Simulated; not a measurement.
**zinc-blende BN: the defect B vacancy + N vacancy + Si interstitial**

Computed with PBE, PAW (plane waves to 420 eV). The supercell holds 216 host sites (3×3×3 repeats of a cell of 8 atoms), with a 2×2×2 shifted k-point sampling for the final energies. Site at the start: a built cluster, 1.6 Å across. Finite-size correction: monopole term and site-potential alignment. Dielectric constants: PBE linear response of the host. Host gap at this level: 4.46 eV. Finite-size and sampling errors can reach tenths of an eV here. PBE underestimates the host's gap, which shifts levels and can delocalise carriers. Spin–orbit coupling is left out. Each state is the lowest found from its start.

Formation energies E_f are given with the Fermi level at the valence-band maximum. Chemical conditions: N-rich (Δμ(B) = -2.35 eV, Δμ(N) = 0.00 eV, Δμ(Si) = -2.47 eV, bounded by beta Si3N4; only phases computed here count, gases as isolated molecules at 0 K). Reference phases: B: alpha boron, N: N2 molecule in a box, Si: silicon.

In every state the Si atom sits between the two emptied sites, with three N and three B neighbours, and the host atoms stay close to their lattice sites.

The name describes the start; the neighbours show where the atoms ended.

Charges with a result: +1, 0, −1. Others weren't obtained, and one of them could lie lower, also by skipping a charge.

```
charge         moment (μB)  largest move off a lattice site (Å)  neighbours of the last Si atom of the defect at the end (Å)  image correction with alignment (eV)  E_f, N-rich (eV)  above the lowest spin state (eV)
------  ------------------  -----------------------------------  -----------------------------------------------------------  ------------------------------------  ----------------  --------------------------------
+1                     1.0                                 0.21               N 1.78, N 1.82, N 1.83, B 2.27, B 2.27, B 2.45                                  0.24              6.04                              0.00
0                      2.0                                 0.12               N 1.87, N 1.87, N 1.87, B 2.18, B 2.18, B 2.18                                  0.00              8.13                              0.00
0       not spin-polarised                                 0.19               N 1.84, N 1.84, N 1.96, B 2.02, B 2.27, B 2.27                                  0.01              8.37                              0.24
−1                     1.0                                 0.14               N 1.91, N 1.98, N 1.98, B 2.01, B 2.02, B 2.13                                  0.26             11.20                              0.00
```

Transition levels above the valence-band maximum: ε(+1/0) = 2.09 eV; ε(0/−1) = 3.07 eV. On the lower envelope of the bound states, inside the gap: (+1/0) at 2.09 eV; (0/−1) at 3.07 eV.
